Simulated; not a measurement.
**How far PBE and PBEsol part for PtAs2, uniaxial strain ε_zz = +4.48 %**

Base system: PtAs₂ (space group Pa-3, No. 205; a = 6.058 Å). Axes: x, y, z lie along the cube axes.

(Cell as relaxed with PBE.)

Levels (PAW, earlier PAW set): PBE (420 eV, scalar-relativistic without spin-orbit coupling); PBEsol (420 eV, no SOC).

Each level relaxes its own structure.

```csv
base,PBE,PBEsol
volume per atom,18.53 Å³,17.82 Å³
lattice parameter a,6.058 Å,5.980 Å
```

Now apply this change: uniaxial strain ε_zz = +4.48 %, all other strain components held at zero, atoms relaxed at fixed cell.

| quantity | PBE | PBEsol |
|---|---|---|
| energy relative to the base (free energy F) | +30 meV/atom | +33 meV/atom |
| pressure (mean of the normal stresses, compression positive) | -5.0 GPa | -5.8 GPa |
| shortest interatomic distance | 2.477 Å | 2.455 Å |
| largest internal atomic displacement | 0.021 Å | 0.023 Å |

PBE's energy relative to the base lies 2.8 meV/atom below PBEsol's; PBE's pressure lies 0.8 GPa above PBEsol's; PBE's shortest interatomic distance lies 0.022 Å above PBEsol's (0.9 %). Neither level is exact; PBEsol is the comparison here, not a measurement.

A case with no gap was solved on a k-mesh chosen for an insulator, which is coarse for it. Whether these cells are dynamically stable was not tested. The final runs are not spin-polarised.
